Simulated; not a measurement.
Input and output of a relaxation of cell and atoms for KHgF3 (Cmmm, 5 atoms in the cell).

Level of theory: LDA (PW92), default PAW files made with PBE (plane waves).

The change in words: atoms on their sites; basis.ecutwfc: 30.9 Ry → 37.1 Ry; relax: default → cell and atoms. Reference geometry:
```
CELL_PARAMETERS angstrom
      3.19236    -3.19847     0.00000
      3.19236     3.19847     0.00000
      0.00000     0.00000     4.51082
ATOMIC_POSITIONS crystal
  K  0.00000 0.00000 0.51108
  Hg 0.50000 0.50000 0.00000
  F  0.00000 0.50000 0.00000
  F  0.50000 0.00000 0.00000
  F  0.50000 0.50000 0.50000
```

Reference input (self-consistent single point, DFT, LDA (PW92), plane waves, default PAW files made with PBE): basis.ecutwfc = 30.9 Ry; kpoints.mp_grid.grid = 5 5 5; hamiltonian.xc = lda; hamiltonian.pseudopotentials = {kind: paw} (the program's default PAW files); scf.occupations.method = fixed. This run's input differs from it in these lines:

Input:
```diff
@@ -7,3 +7,3 @@
   atoms:
-    - { symbol: K, position: [0.000000, 0.000000, 0.511084] }
+    - { symbol: K, position: [0.000000, 0.000000, 0.500000] }
     - { symbol: Hg, position: [0.500000, 0.500000, 0.000000] }
@@ -13,3 +13,3 @@
 basis:
-  ecutwfc: 30.9 Ry
+  ecutwfc: 37.1 Ry
 kpoints:
@@ -24,2 +24,4 @@
     method: fixed
+relax:
+  cell: {}
 output:
```

Log, with long lists cut:

```
   [... SCF lines of the steps left out ...]
relax step   1: F+E_penalty+E_count = -17401.05946729 eV  Δ(F+E_penalty+E_count) = +0.000e0 eV  max|allowed force component| = 1.296e-28 eV/Å  Δτ_max = 0.0000 Å  P = -3.232 GPa  Ω = 92.117 Å³  (8 SCF iters, dr2 threshold 1.00e-7 eV, accepted)
relax step   2: F+E_penalty+E_count = -17401.11120060 eV  Δ(F+E_penalty+E_count) = -5.173e-2 eV  max|allowed force component| = 1.622e-28 eV/Å  Δτ_max = 0.0000 Å  P = +0.089 GPa  Ω = 87.173 Å³  energy of the carried Pulay correction = +2.941e-4 eV  [...]
relax step   3: F+E_penalty+E_count = -17401.11123280 eV  Δ(F+E_penalty+E_count) = -3.220e-5 eV  max|allowed force component| = 1.638e-28 eV/Å  Δτ_max = 0.0000 Å  P = -0.010 GPa  Ω = 87.297 Å³  energy of the carried Pulay correction = +2.865e-4 eV  [...]
relax step   4: F+E_penalty+E_count = -17401.11100822 eV  Δ(F+E_penalty+E_count) = +2.246e-4 eV  max|allowed force component| = 9.151e-29 eV/Å  Δτ_max = 0.0000 Å  P = -0.013 GPa  Ω = 87.297 Å³  stress off target by 3.22e-2 GPa  SCF on the basis [...]
basis re-selected at this cell: Δ(F+E_penalty+E_count) = +2.246e-4 eV, ΔP = -0.003 GPa vs the last step
the relaxation is at rest under the 8 symmetry operations that the run kept from its start: a minimum is not shown …
Free energy (F): -17401.111008 eV
Internal energy: -17401.111008 eV  (E = F + TS)
E sigma→0 (E₀):  -17401.111008 eV
Fermi energy:    4.829358 eV
--- Forces (eV/Å), atoms counted from 1 ---
  atom   1  K      0.00000000     0.00000000     0.00000000
   [... zero for the other atoms too ...]
--- Stress (GPa, compression-positive) ---
   [... lines left out ...]
  cell:  # Å, volume = 87.2969 Å³
   [... lines left out ...]
  atoms:
    - { symbol: K, position: [-1.3576752170958217e-34, -1.3877822579973537e-34, 0.5] }
    - { symbol: Hg, position: [0.49999999999999994, 0.49999999999999994, -3.537748294504323e-34] }
    - { symbol: F, position: [-2.7755575615628914e-17, 0.5, 1.5957559721769454e-34] }
    - { symbol: F, position: [0.5, -2.7755575615628914e-17, 1.7592008773539337e-34] }
    - { symbol: F, position: [0.49999999999999994, 0.49999999999999994, 0.5] }
```

The run converged. 

Summary of the result:
```
Property                                                                                                              Value
------------------------------------------------  -------------------------------------------------------------------------
Free energy E − TS (on the zero of these files)                                                              -17401.1110 eV
Top of the valence band (on the code's own zero)                                                                    4.83 eV
Gap on the k-point mesh                                                                                             0.52 eV
Pressure                                                                                                          -0.01 GPa
Final cell                                        a = 4.437 Å, b = 4.437 Å, c = 4.434 Å, α = 90.00°, β = 90.00°, γ = 90.08°
Final volume per atom                                                                                              17.46 Å³
Relaxation steps                                                                                                          4
```

The starting cell comes from a database of computed structures (which also holds hypothetical and non-ambient phases and stackings), without a prior relaxation at this level. It is a cubic perovskite whose lattice was rescaled unevenly by up to half a per cent, which lowers the symmetry to Cmmm. The small departures from a cube in the final cell are what is left of that strain where the relaxation stopped, not a distortion that the material prefers. Spin-orbit coupling is off. The relaxation keeps the symmetry of its start, so its end need not be a minimum. The program's pressure includes its estimate of the finite-basis (Pulay) stress.
